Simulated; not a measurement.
Start of a relaxation of rutile IrO2 (0 0 1) on zinc-blende InAs (0 0 1) (film strained to the substrate, started from cuts of the bulks and a machine-learned relaxation), prepared with a machine-learned potential:

```xyz
29
Lattice="4.3739 0.0000 0.0429 0.0000 4.3739 0.0101 -0.0864 0.0696 26.9177" Properties=species:S:1:pos:R:3 pbc="T T T"
As    -0.0942     2.2289     3.7219
As     3.2021     0.2749     0.4942
As     0.0731     2.2076    10.0139
As     2.2376     0.0227     6.8823
As    -0.3891     2.5814    16.5211
As     2.2117    -0.0109    13.2053
In     0.0646     0.0196     5.2943
In     2.0831     2.4790     2.2228
In     0.0832     0.0178    11.5768
In     2.2719     2.2067     8.4601
In     1.6553     2.1639    14.6403
Ir     0.2964     1.8363    19.4856
Ir     2.5497     4.0105    17.8601
O      1.7114     0.4973    19.5020
O      3.8944     1.0387    17.8293
O      1.0844     2.7275    17.8534
O      3.2590     3.1753    19.5654
Ir     0.2508     1.8315    22.7846
Ir     2.4531     4.0244    21.1662
O      1.6498     0.4797    22.8031
O      3.8736     0.9829    21.1636
O      1.0480     2.6774    21.1432
O      3.2087     3.1693    22.8226
Ir     0.1841     1.7822    26.0991
Ir     2.4144     4.0058    24.4648
O      1.6278     0.4802    26.1184
O      3.8156     0.9829    24.4257
O      1.0157     2.6525    24.4423
O      3.2326     3.2040    26.1398
```

Level of theory: PBE (plane waves to 420 eV, PAW). No spin–orbit coupling; the runs are not spin-polarised. Its k-point mesh 7×7×1, Fermi–Dirac width 0.05 eV.

Held fixed: cell quantities a, b, gamma; free forces relaxed under 0.04 eV/Å.

**Question.** What does it relax into, and how much energy is released?

**Answer.** The energy falls by 2.437 eV, and the end has space group P1.

```xyz
29
Lattice="4.3738 0.0022 -0.0576 0.0003 4.3703 0.1795 -0.6979 1.1135 26.2074" Properties=species:S:1:pos:R:3 pbc="T T T"
As    -0.7844     2.1188     3.6694
As     3.5497     0.1027     0.4431
As    -0.7566     1.8157     9.8716
As     1.3710    -0.2236     6.6610
As    -0.6905     3.7963    16.1476
As     1.4550    -0.4324    12.8662
In    -0.8400    -0.1308     5.1460
In     1.4160     2.1422     1.9964
In    -0.7555    -0.4373    11.3266
In     1.4099     1.8956     8.2968
In     1.5474     1.7191    14.5985
Ir    -0.0147     3.0848    19.0317
Ir     2.2365     5.2589    17.2310
O      1.3294     1.7395    18.9340
O      3.5189     2.3557    17.2944
O      0.7560     3.9636    17.3690
O      2.9953     4.4477    19.0298
Ir     0.0286     2.9670    22.2750
Ir     2.1813     5.2220    20.6526
O      1.3859     1.6016    22.1565
O      3.5535     2.2084    20.5593
O      0.8248     3.8517    20.6579
O      3.0302     4.3272    22.2434
Ir    -0.0327     2.7222    25.6890
Ir     2.2208     5.0760    23.8946
O      1.4421     1.4531    25.4198
O      3.5825     2.0683    23.7713
O      0.8712     3.7327    23.8824
O      3.0516     4.2122    25.5341
```
